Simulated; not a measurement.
**SnSe2 under a change: uniaxial strain ε_xx = −0.50 %**

Consider SnSe₂ in the CdI2 type structure (space group P-3m1, No. 164; a = 3.8402 Å, c = 6.0066 Å; layered, stacked along the Cartesian z axis). Axes: x lies along a and z along c of the hexagonal cell.

Now apply this change: uniaxial strain ε_xx = −0.50 %, all other strain components held at zero; the atoms relax in the strained cell.

Level of theory: PBE-D3(BJ), PAW, cutoff 420 eV, spin-orbit coupling left out. Γ-centred 10×10×6 mesh, Fermi–Dirac width 0.05 eV.

The space group becomes C2/m (No. 12) (base: P-3m1 (No. 164)) and the shortest interatomic distance shrinks by 0.005 Å (2.730 Å → 2.725 Å). The energy stays essentially unchanged and the pressure (mean of the normal stresses, compression positive) goes from zero to 0.25 GPa. The band gap stays 0.36 eV and the gap character is indirect, Γ–C (21 % along) → k = (0.400, 0, -1/3) in the run's primitive reciprocal basis. The smallest direct gap rises by 0.04 eV, from 0.82 eV to 0.86 eV and the stress (xx, yy, zz, yz, xz, xy; compression positive) is (0.52, 0.14, 0.09, -0.02, 0.00, 0.00) GPa.

Final structure:

```yaml
crystal:
  lattice:
    - [3.82098, 0.00000, 0.00000]
    - [-1.91049, 3.32569, 0.00000]
    - [0.00000, 0.00000, 6.00656]
  atoms:
    - { symbol: Sn, position: [0.00000, 0.00000, 0.00000] }
    - { symbol: Se, position: [0.33322, 0.66643, 0.26573] }
    - { symbol: Se, position: [0.66678, 0.33357, 0.73427] }
```

Stability against distortions was not tested. k-point labels follow each cell's own Brillouin zone.
